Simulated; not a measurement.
A geometry from early in the relaxation of a constructed model of the (110) surface of bcc V, a layer of Sn in place of the second plane (bottom of the slab: a bare face, its two planes held).

```yaml
crystal:
  lattice:
    - [2.59563, 0.00000, 0.00000]
    - [-0.86521, 2.44719, 0.00000]
    - [0.00000, 0.00000, 26.50000]
  atoms:
    - { symbol: V, position: [0.50000, 0.50000, 0.30323] }
    - { symbol: V, position: [0.00000, 0.00000, 0.38321] }
    - { symbol: V, position: [0.50000, 0.50000, 0.46318] }
    - { symbol: V, position: [0.00000, 0.00000, 0.54316] }
    - { symbol: Sn, position: [0.50000, 0.50000, 0.61996] }
    - { symbol: V, position: [0.00000, 0.00000, 0.69677] }
```

Slab: 6 atoms, 10.4 Å thick at the start (thin: gaps and levels are the slab's own); k 15x15x1, smearing 0.1 eV, dipole-corrected; one frame; held to the start's symmetry, so lower structures may exist; no spin, no spin-orbit, no U.

Task: Which of the free atoms feel forces over three tenths of the largest in PBE run with an electronic-structure code, and what are they? Held atoms (counted from 1): 1, 2.

Result: 

```csv
atom,Fx (eV/Å),Fy,Fz
V4,0.00,0.00,-2.71
V6,0.00,0.00,2.47
```
